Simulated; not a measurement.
Cell and atoms of liquid or glassy (it is in mid-quench) carbon (C48): The frame is taken from the quench, at a set temperature of 2025 K (mean kinetic temperature of the ramp that ends there 2896 K), run with the CHGNet potential and a short-range wall. The volume is set by the preparation, not predicted. It is a model cell: composition and starting density were chosen by hand, and all elements were melted together. The stretch lasted under a few ps.

```
C
1.0
    7.33589     0.00000     0.00000
    0.00000     7.33589     0.00000
    0.00000     0.00000     7.33589
C
48
Cartesian
  6.54916   5.26673   3.79397
  2.05839   7.03171   1.05108
  2.63553   4.77062   3.99688
  1.52860   0.47127   6.06553
  0.89942   2.96686   1.50567
  4.98787   3.52990   4.23721
  5.94072   2.76923   1.78301
  6.76773   6.85949   0.45785
  4.16150   0.58522   5.73441
  6.82636   4.43417   4.92237
  5.71066   3.87003   5.47175
  0.82757   4.37709   5.57585
  4.30113   5.62230   2.48276
  2.96212   5.46207   6.24478
  4.35821   6.76807   0.48766
  4.58564   2.27944   1.84617
  4.89458   6.36112   1.76746
  4.95531   1.13015   4.65265
  2.66004   0.85347   5.78484
  6.40792   0.05715   6.51747
  0.38879   3.30610   0.21179
  2.90201   3.04948   5.05802
  6.41876   1.02581   4.33932
  2.93280   5.64776   2.99588
  1.72227   5.59298   5.14290
  3.84510   1.88405   2.95403
  6.21465   3.44178   0.46885
  4.95094   7.19320   6.64348
  7.28140   2.50624   2.51678
  0.94867   6.90362   4.79352
  7.12342   6.04969   2.85443
  2.29549   6.86164   2.43387
  0.82739   7.00791   0.40898
  5.11579   3.65538   6.77238
  4.18173   2.30646   4.42701
  2.61149   3.73270   6.30577
  2.57855   2.42378   2.90987
  7.11772   0.34301   5.36068
  3.64401   3.26411   7.05068
  2.33586   3.38488   3.85053
  6.24712   6.47369   1.72665
  5.35967   4.61581   3.17941
  0.18263   1.37512   3.28508
  2.24174   2.62381   1.64053
  3.15622   6.10323   0.17534
  1.03679   0.01367   3.31961
  3.48149   2.84655   0.93360
  1.14200   3.64082   6.64346
```

Level of theory: PBE-D3(BJ), scalar-relativistic without spin-orbit coupling (plane waves to 420 eV, PAW). Sampling: one k-point at (1/4, 1/4, 1/4); Fermi-Dirac width 0.1 eV; no spin polarisation.

**Question.** What static pressure (without the ions' kinetic part) does the frame have on this sampling and cutoff?

**Answer.** 8.45 GPa

**Question.** Give the DFT forces beside those of the CHGNet potential, and the mean absolute difference of the components.

**Answer.** 
```json
[
 {"atom": "C1", "Fx": "-1.23", "Fy": "-2.86", "Fz": "-2.13", "Fx CHGNet": "-1.67", "Fy CHGNet": "-1.93", "Fz CHGNet": "-1.52"},
 {"atom": "C2", "Fx": "0.65", "Fy": "-3.66", "Fz": "-0.04", "Fx CHGNet": "0.50", "Fy CHGNet": "-3.83", "Fz CHGNet": "-0.25"},
 {"atom": "C3", "Fx": "-4.66", "Fy": "2.16", "Fz": "-0.54", "Fx CHGNet": "-4.37", "Fy CHGNet": "3.35", "Fz CHGNet": "-0.58"},
 {"atom": "C4", "Fx": "-5.87", "Fy": "-2.44", "Fz": "2.29", "Fx CHGNet": "-5.29", "Fy CHGNet": "-2.58", "Fz CHGNet": "-0.23"},
 {"atom": "C5", "Fx": "0.75", "Fy": "-1.82", "Fz": "-0.65", "Fx CHGNet": "0.71", "Fy CHGNet": "-0.92", "Fz CHGNet": "-0.51"},
 {"atom": "C6", "Fx": "0.52", "Fy": "3.24", "Fz": "1.48", "Fx CHGNet": "1.13", "Fy CHGNet": "3.16", "Fz CHGNet": "-0.19"},
 {"atom": "C7", "Fx": "-0.39", "Fy": "0.64", "Fz": "-1.41", "Fx CHGNet": "-0.19", "Fy CHGNet": "1.24", "Fz CHGNet": "-2.40"},
 {"atom": "C8", "Fx": "6.96", "Fy": "1.71", "Fz": "0.45", "Fx CHGNet": "5.63", "Fy CHGNet": "1.05", "Fz CHGNet": "-0.14"},
 {"atom": "C9", "Fx": "-1.35", "Fy": "-1.29", "Fz": "-1.43", "Fx CHGNet": "-0.91", "Fy CHGNet": "-0.90", "Fz CHGNet": "-0.75"},
 {"atom": "C10", "Fx": "5.84", "Fy": "2.50", "Fz": "3.38", "Fx CHGNet": "4.20", "Fy CHGNet": "1.15", "Fz CHGNet": "3.11"},
 {"atom": "C11", "Fx": "-4.04", "Fy": "-1.37", "Fz": "-1.74", "Fx CHGNet": "-2.80", "Fy CHGNet": "-1.14", "Fz CHGNet": "-0.81"},
 {"atom": "C12", "Fx": "-6.12", "Fy": "5.68", "Fz": "-4.94", "Fx CHGNet": "-4.16", "Fy CHGNet": "4.53", "Fz CHGNet": "-3.90"},
 {"atom": "C13", "Fx": "-6.12", "Fy": "-12.78", "Fz": "12.14", "Fx CHGNet": "-4.58", "Fy CHGNet": "-11.89", "Fz CHGNet": "11.62"},
 {"atom": "C14", "Fx": "-3.27", "Fy": "-1.10", "Fz": "-0.21", "Fx CHGNet": "-4.08", "Fy CHGNet": "-1.54", "Fz CHGNet": "0.15"},
 {"atom": "C15", "Fx": "-1.09", "Fy": "-2.49", "Fz": "0.36", "Fx CHGNet": "-1.66", "Fy CHGNet": "-1.72", "Fz CHGNet": "-1.06"},
 {"atom": "C16", "Fx": "0.06", "Fy": "1.30", "Fz": "-0.62", "Fx CHGNet": "-0.51", "Fy CHGNet": "1.03", "Fz CHGNet": "0.09"},
 {"atom": "C17", "Fx": "5.91", "Fy": "9.63", "Fz": "-10.85", "Fx CHGNet": "4.95", "Fy CHGNet": "8.79", "Fz CHGNet": "-9.59"},
 {"atom": "C18", "Fx": "1.18", "Fy": "1.06", "Fz": "2.92", "Fx CHGNet": "-0.38", "Fy CHGNet": "1.08", "Fz CHGNet": "1.02"},
 {"atom": "C19", "Fx": "8.68", "Fy": "1.84", "Fz": "-1.55", "Fx CHGNet": "8.08", "Fy CHGNet": "0.95", "Fz CHGNet": "-0.42"},
 {"atom": "C20", "Fx": "-5.87", "Fy": "-3.17", "Fz": "3.48", "Fx CHGNet": "-4.15", "Fy CHGNet": "-1.82", "Fz CHGNet": "2.49"},
 {"atom": "C21", "Fx": "-8.75", "Fy": "-1.83", "Fz": "9.77", "Fx CHGNet": "-8.60", "Fy CHGNet": "-2.42", "Fz CHGNet": "9.90"},
 {"atom": "C22", "Fx": "1.49", "Fy": "-3.81", "Fz": "-0.17", "Fx CHGNet": "0.44", "Fy CHGNet": "-3.76", "Fz CHGNet": "-1.57"},
 {"atom": "C23", "Fx": "-0.49", "Fy": "0.39", "Fz": "0.14", "Fx CHGNet": "-0.01", "Fy CHGNet": "-0.24", "Fz CHGNet": "1.13"},
 {"atom": "C24", "Fx": "3.74", "Fy": "2.94", "Fz": "-4.15", "Fx CHGNet": "1.95", "Fy CHGNet": "2.09", "Fz CHGNet": "-2.51"},
 {"atom": "C25", "Fx": "0.66", "Fy": "-3.92", "Fz": "1.29", "Fx CHGNet": "2.03", "Fy CHGNet": "-3.61", "Fz CHGNet": "0.78"},
 {"atom": "C26", "Fx": "-0.07", "Fy": "1.28", "Fz": "3.68", "Fx CHGNet": "1.42", "Fy CHGNet": "0.63", "Fz CHGNet": "2.91"},
 {"atom": "C27", "Fx": "-0.61", "Fy": "-1.50", "Fz": "-0.73", "Fx CHGNet": "-1.17", "Fy CHGNet": "-1.42", "Fz CHGNet": "-0.83"},
 {"atom": "C28", "Fx": "2.14", "Fy": "2.61", "Fz": "-1.21", "Fx CHGNet": "0.97", "Fy CHGNet": "1.87", "Fz CHGNet": "-0.32"},
 {"atom": "C29", "Fx": "-0.85", "Fy": "-0.78", "Fz": "-3.99", "Fx CHGNet": "0.02", "Fy CHGNet": "-1.44", "Fz CHGNet": "-2.63"},
 {"atom": "C30", "Fx": "2.42", "Fy": "0.01", "Fz": "0.56", "Fx CHGNet": "2.51", "Fy CHGNet": "1.26", "Fz CHGNet": "1.37"},
 {"atom": "C31", "Fx": "0.37", "Fy": "4.02", "Fz": "-0.90", "Fx CHGNet": "0.57", "Fy CHGNet": "3.69", "Fz CHGNet": "-1.79"},
 {"atom": "C32", "Fx": "-4.05", "Fy": "-0.45", "Fz": "2.67", "Fx CHGNet": "-3.21", "Fy CHGNet": "-0.28", "Fz CHGNet": "2.05"},
 {"atom": "C33", "Fx": "2.87", "Fy": "1.77", "Fz": "-1.58", "Fx CHGNet": "2.29", "Fy CHGNet": "1.72", "Fz CHGNet": "-1.55"},
 {"atom": "C34", "Fx": "2.28", "Fy": "-1.67", "Fz": "0.99", "Fx CHGNet": "2.94", "Fy CHGNet": "-1.23", "Fz CHGNet": "0.91"},
 {"atom": "C35", "Fx": "1.19", "Fy": "2.82", "Fz": "-4.40", "Fx CHGNet": "0.92", "Fy CHGNet": "2.27", "Fz CHGNet": "-3.62"},
 {"atom": "C36", "Fx": "1.08", "Fy": "0.79", "Fz": "-0.32", "Fx CHGNet": "0.99", "Fy CHGNet": "2.90", "Fz CHGNet": "-0.91"},
 {"atom": "C37", "Fx": "0.02", "Fy": "-0.90", "Fz": "0.19", "Fx CHGNet": "0.28", "Fy CHGNet": "-1.30", "Fz CHGNet": "-0.08"},
 {"atom": "C38", "Fx": "0.03", "Fy": "-2.17", "Fz": "-0.67", "Fx CHGNet": "-0.97", "Fy CHGNet": "-1.58", "Fz CHGNet": "0.03"},
 {"atom": "C39", "Fx": "7.37", "Fy": "1.38", "Fz": "1.31", "Fx CHGNet": "6.44", "Fy CHGNet": "0.67", "Fz CHGNet": "0.48"},
 {"atom": "C40", "Fx": "-1.28", "Fy": "1.79", "Fz": "1.31", "Fx CHGNet": "-0.62", "Fy CHGNet": "1.95", "Fz CHGNet": "3.56"},
 {"atom": "C41", "Fx": "3.39", "Fy": "0.43", "Fz": "-0.25", "Fx CHGNet": "3.71", "Fy CHGNet": "-0.41", "Fz CHGNet": "0.42"},
 {"atom": "C42", "Fx": "-3.85", "Fy": "-0.65", "Fz": "2.75", "Fx CHGNet": "-3.58", "Fy CHGNet": "-0.22", "Fz CHGNet": "1.98"},
 {"atom": "C43", "Fx": "-2.86", "Fy": "-2.07", "Fz": "1.73", "Fx CHGNet": "-2.46", "Fy CHGNet": "-0.87", "Fz CHGNet": "1.33"},
 {"atom": "C44", "Fx": "-1.82", "Fy": "2.12", "Fz": "-3.22", "Fx CHGNet": "-2.24", "Fy CHGNet": "1.00", "Fz CHGNet": "-2.53"},
 {"atom": "C45", "Fx": "-2.42", "Fy": "2.31", "Fz": "-0.94", "Fx CHGNet": "-1.58", "Fy CHGNet": "2.51", "Fz CHGNet": "-0.48"},
 {"atom": "C46", "Fx": "-0.83", "Fy": "-0.89", "Fz": "-0.30", "Fx CHGNet": "-0.99", "Fy CHGNet": "-2.05", "Fz CHGNet": "-0.80"},
 {"atom": "C47", "Fx": "0.53", "Fy": "-3.72", "Fz": "3.23", "Fx CHGNet": "0.57", "Fy CHGNet": "-2.52", "Fz CHGNet": "4.03"},
 {"atom": "C48", "Fx": "7.77", "Fy": "2.91", "Fz": "-7.20", "Fx CHGNet": "6.91", "Fy CHGNet": "2.71", "Fz CHGNet": "-7.36"}
]
```
(forces in eV/Å)
Mean absolute difference 0.723 eV/Å against an r.m.s. DFT component of 3.54 eV/Å.
